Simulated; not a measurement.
Start from BeTe in the zinc blende structure (space group F-43m, No. 216; a = 5.657 Å).

Method: r2SCAN (PAW; 500 eV plane waves; without spin-orbit coupling).

For the base:

Hole mass: 0.21, 0.35, 0.35 mₑ (at Γ)
Volume per atom: 22.63 Å³

The change: a hydrostatic pressure of 22.5 GPa.

Question: How does this affect the hole mass?

Answer: The hole mass (degenerate bands, along [100]) becomes 0.23, 0.24, 0.24 mₑ (at Γ) (base: 0.21, 0.35, 0.35 mₑ (at Γ)).

Question: Predict the new volume per atom.

Answer: The volume per atom decreases by 4.79 Å³, from 22.63 Å³ to 17.84 Å³.

Spin-orbit coupling, missing from the scalar runs, can matter with Te. The levels and masses belong to the bands next to the band gap. Load acts through the strain it causes; cell and atoms are relaxed under it. Masses are band curvatures over ±0.01 Å⁻¹ around the edge. No phonon test of stability was made. Competing high-pressure phases were not computed.
